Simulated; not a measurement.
ZrCl₂ (R3m, No. 160) was calculated with PBE-D3(BJ) (plane waves, PAW).

Run with plane-wave cutoff 500 eV, 14×14×14 k mesh, Fermi–Dirac smearing 0.05 eV, scalar-relativistic PAW data made under PBE.

Cell (relaxed at this level):

```
CELL_PARAMETERS angstrom
      1.68723     0.97413     6.43210
     -1.68723     0.97413     6.43210
      0.00000    -1.94825     6.43210
ATOMIC_POSITIONS crystal
  Zr 0.00007 0.00007 0.00007
  Cl 0.42210 0.42210 0.42210
  Cl 0.24472 0.24472 0.24472
```

### Question
Predict the band gap.

### Answer

* **band gap**: 0.89 eV (on the SCF k mesh)

Spin–orbit coupling is not included.

The computed numbers hold no vibrational or temperature effects.
